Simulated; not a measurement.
**Stackings of Al-slab on SnS2**

The Al is turned against the SnS2 by 160.89° in the antiparallel rows and by -40.89° in the parallel one. The last two rows are mirror images of one contact, so their agreement doesn't show that parallel and antiparallel stackings are alike. Shifts are of the upper layer in fractions of its own cell; each row is held in its registry by symmetry or ends near it. The vacuum step is the top level less the bottom one. Sheets (SnS2 octahedral (1T) at the start; the planes next to the gap being S below and Al above; layers strained to one cell). The layers react as they relax: the spacings are far below a van der Waals gap, and the SnS2 is no longer an intact sheet, so the energies compare reacted contacts and not just stackings.

Level of theory: PBE+D3(BJ) (plane waves to 420 eV, PAW). No spin–orbit coupling. A dipole correction is on.

```tsv
registry and contact	space group	spacing (Å)	energy over the lowest (meV/Å²)	vacuum step (eV)
antiparallel, no shift, started at 2.9 Å	P3	1.08	0.0	-1.87
antiparallel, shifted by (2/3,1/3), started at 2.9 Å	P3	0.97	6.1	-1.86
parallel, shifted by (1/3,2/3), continued from a part-relaxed contact at 1.8 Å	P3	0.98	6.1	-1.86
```
